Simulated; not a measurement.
System: antifluorite K2O. Method: Hartree–Fock (plane waves, PAW).

Numerical settings: plane-wave cutoff 460 eV, 8×8×8 k mesh, Fermi–Dirac smearing 0.01 eV, scalar-relativistic PAW data made under PBE.

Pressure at four volumes; x = ln(V/22.761 Å³). One pressure is withheld.

| V (Å³/atom) | x | P (GPa) |
|---|---|---|
| 21.294 | -0.0666 | 2.390 |
| 22.761 | 0.0000 | -0.076 |
| 23.274 | 0.0223 | -0.755 |
| 23.842 | 0.0464 | ? |

Task: Pass a parabola P(x) through the three rows shown, estimate the bulk modulus and its pressure derivative near zero pressure, and predict the withheld pressure.

Result: Slopes between the rows: (-0.076 − (2.390))/(0.0000 − (-0.0666)) = -37.03 and (-0.755 − (-0.076))/(0.0223 − (0.0000)) = -30.45 GPa. Their difference over the span 0.0889 is c = 6.58/0.0889 = 74.0 GPa, so P(x) = 2.390 + (-37.03)(x − (-0.0666)) + 74.0 (x − (-0.0666))(x − (0.0000)). At the middle row B = −dP/dx = −[-37.03 + 74.0 × 0.0666] = 32.1 GPa, and B′ = dB/dP = 2c/B = 4.6. At x = 0.0464 the parabola gives -1.406 GPa; the run gives -1.414 GPa. The Birch–Murnaghan fit to the energies at all volumes has B0 = 32.3 GPa and B′ = 4.3.

The program is a quantum-chemistry and plane-wave code.
